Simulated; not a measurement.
Total g(r) from a molecular-dynamics run [in the run: one k-point, which a denser mesh shifts by -0.1 GPa in pressure and 0.09 eV/Å in forces]. Level of theory: PBE (plane waves, PAW).

(r (Å), g(r)): (1.02, 0.00); (1.14, 0.00); (1.26, 0.00); (1.38, 0.00); (1.50, 0.00); (1.62, 0.00); (1.74, 0.02); (1.86, 0.33); (1.98, 1.69); (2.10, 2.71); (2.22, 2.17); (2.34, 1.16); (2.46, 0.40); (2.58, 0.12); (2.70, 0.24); (2.82, 0.96); (2.94, 2.09); (3.06, 2.53); (3.18, 1.81); (3.30, 0.79); (3.42, 0.39); (3.54, 0.59); (3.66, 1.00); (3.78, 1.02); (3.90, 0.68); (4.02, 0.42); (4.14, 0.42); (4.26, 0.58)

Question: Which system gave this curve?
(A) AlN (zinc blende; a metastable form), crystal, 877 K
(B) AlN (zinc blende; a metastable form), crystal, 1863 K
(C) TiN (rock salt; ideal stoichiometry), crystal, 1573 K
(D) W (bcc), crystal, 309 K, 10.2 GPa

Answer: C, TiN (rock salt; ideal stoichiometry), crystal, 1573 K
